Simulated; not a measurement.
H2O on the 1x1 (100) surface of monoclinic ZrO2 (cut with top plane 2 O), one in a 1x1 cell, energies for each (28.2 Å²). Energies are against H2O(g), without zero-point or thermal terms; each row is named by its start. No converged result for: 3 more starts.

Host crystal: monoclinic ZrO2, with a band gap (PBE, scalar-relativistic without spin-orbit coupling).

The numbers are results of PBE (plane waves to 420 eV, PAW), not measurements.

Slab: 27 atoms, 9.4 Å thick at the start under the adsorbate (thin: gaps and levels are the slab's own); k 4x4x1, smearing 0.01 eV, dipole-corrected; 12 atoms held, the rest relaxed; each run with such symmetry as its start has; no spin, no spin-orbit, no U, no dispersion correction.

A negative adsorption energy means that the adsorbate is more stable on the surface than in its reference. Starts that drift may end in the same place. Heights count from the host atoms within 0.3 Å of the top one.

```tsv
starting site	E_ads (eV)	height (Å)	nearest host atom (Å)	bonded to	change of the vacuum step (eV)	lateral drift (Å)
hollow O-O-O over O at depth 6.9 Å	-1.30	0.65	Zr 2.25	Zr	-1.53	0.2
bridge O-O (span 5.2 Å)	-1.30	0.65	Zr 2.24	Zr	-1.52	1.0
bridge O-O (span 5.4 Å)	-1.30	0.66	Zr 2.25	Zr	-1.52	0.4
```
